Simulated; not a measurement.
AlB2-type AlB2, treated with revPBE (PAW).

Numerical settings: plane-wave cutoff 520 eV, 24×24×18 k mesh (along the axes of the cell as run), Fermi–Dirac smearing 0.05 eV, scalar-relativistic PAW data made under PBE.

Energies at three volumes about the minimum:

```json
[
 {"V (Å³/atom)": "8.544", "E − E_lowest (meV/atom)": "1.95"},
 {"V (Å³/atom)": "8.718", "E − E_lowest (meV/atom)": "0.00"},
 {"V (Å³/atom)": "8.892", "E − E_lowest (meV/atom)": "1.82"}
]
```

Question: Fit a parabola by hand: where is the minimum, and what is the bulk modulus?

Answer: Slopes: (0.00 − 1.95)/(8.718 − 8.544) = -11.207 and (1.82 − 0.00)/(8.892 − 8.718) = 10.460 meV/Å³. Curvature E″ = 2 × (10.460 − (-11.207))/(8.892 − 8.544) = 124.523 meV/Å⁶. From the middle of the first interval, the slope vanishes at V0 = 8.6310 − (-11.207)/124.523 = 8.721 Å³/atom. B = V0 E″ = 8.721 × 124.523 meV/Å³ × 0.1602 GPa per meV/Å³ = 174 GPa. The full Birch–Murnaghan fit to all volumes gives V0 = 8.718 Å³/atom and B0 = 173 GPa.

Shape and atoms are relaxed at each volume.

Measured, for comparison: bulk modulus 170 ± 1 GPa (300 K, not corrected to a static lattice, Al-deficient sample, Al0.89B2; as tabulated in Loa et al. (2002), arXiv:cond-mat/0206051). Computed (rounded) less measured: bulk modulus +2 %. A static lattice is as a rule a little smaller and stiffer than an uncorrected measurement, which narrows the difference in the bulk modulus and would widen misses of the other sign.

Note: the bulk modulus comes from volumes at which shape and atoms were relaxed.

The program is an electronic-structure code.
